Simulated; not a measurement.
(MgO)n/(GaN)m (110) superlattices, rock salt type

Atoms and period relaxed at a fixed in-plane lattice; gaps on the mesh and listed points. Materials are held in the type named, stable or not.

Level of theory: PBE (plane waves to 420 eV, PAW). Spin–orbit coupling is left out; PBE gaps are too small against experiment.

```
n/m   in-plane lattice  period (Å)  PBE gap (eV)
----  ----------------  ----------  ------------
7/7                MgO         [?]          0.79
10/2               MgO       18.13          2.10
13/1               MgO       21.15          0.98
17/3               MgO       30.17          1.19
18/2               MgO       30.16          2.14
```

Problem. What belongs in the gaps?

Solution. 
- 7/7, period (Å): 21.18
